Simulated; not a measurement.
# PbO2, pressure series

Base system: PbO2 in the rutile structure (space group P4_2/mnm, No. 136; a = 4.998 Å, c = 3.412 Å).

Cell and atoms are relaxed at each pressure.

Method: plane-wave PAW DFT at the PBEsol level (unnamed code 420 eV), no spin-orbit coupling.

| P (GPa) | V (Å³/atom) |
|---|---|
| -1.99 | 14.444 |
| -0.99 | 14.321 |
| 0.30 | 14.171 |
| 0.70 | 14.127 |
| 1.50 | 14.042 |
| 3.00 | 13.890 |
| 5.00 | 13.702 |
| 7.49 | 13.486 |
| 10.00 | 13.289 |

Problem. Fit a third-order Birch–Murnaghan equation of state.

Solution. Least squares on P(V) = (3B₀/2)[(V₀/V)^(7/3) − (V₀/V)^(5/3)]·[1 + (3/4)(B₀′ − 4)((V₀/V)^(2/3) − 1)] gives V₀ = 14.21 Å³/atom, B₀ = 126 GPa and B₀′ = 5.3.

Load acts through the strain it causes; cell and atoms are relaxed under it. No phonon test of stability was made. No other phases were tried under pressure. The final runs are not spin-polarised.
